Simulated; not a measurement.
Consider HfO₂ (space group Pca2_1, No. 29; a = 5.2467 Å, b = 5.0304 Å, c = 5.0595 Å).

Structures relaxed with Kohn–Sham DFT with the r2SCAN functional, run with PAW and 500 eV plane waves, scalar-relativistic without spin-orbit coupling.

Base:

Simulated powder pattern, Cu Kα1, λ = 1.54056 Å (kinematic, ideal powder, no thermal factors, no anomalous dispersion; the 10 strongest lines at most, above 2 %, up to 2θ = 90°):

```
2θ (°)  I/Imax (%)    hkl
------  ----------  -----
30.27          100  (111)
34.15           13  (200)
35.45           15  (002)
35.67           13  (020)
50.05           14  (202)
50.21           13  (220)
51.17           15  (022)
58.75           12  (311)
60.48           16  (113)
60.76           15  (131)
```

The change: every Hf is replaced by Zr, then cell and atoms are relaxed.

After the change:

Simulated powder pattern, Cu Kα1, λ = 1.54056 Å (kinematic, ideal powder, no thermal factors, no anomalous dispersion; the 10 strongest lines at most, above 2 %, up to 2θ = 90°):

| 2θ (°) | I/Imax (%) | hkl |
|---|---|---|
| 30.03 | 100 | (111) |
| 33.88 | 11 | (200) |
| 35.18 | 12 | (002) |
| 35.36 | 8.8 | (020) |
| 49.64 | 16 | (202) |
| 49.78 | 15 | (220) |
| 50.73 | 17 | (022) |
| 58.26 | 13 | (311) |
| 59.96 | 16 | (113) |
| 60.21 | 15 | (131) |

The indices refer to each structure's own conventional cell; one index is shown for lines that coincide.

Whether these cells are dynamically stable was not tested. This is not the structure that ZrO2 has at room temperature and ambient pressure. This is not the structure that HfO2 has at room temperature and ambient pressure.
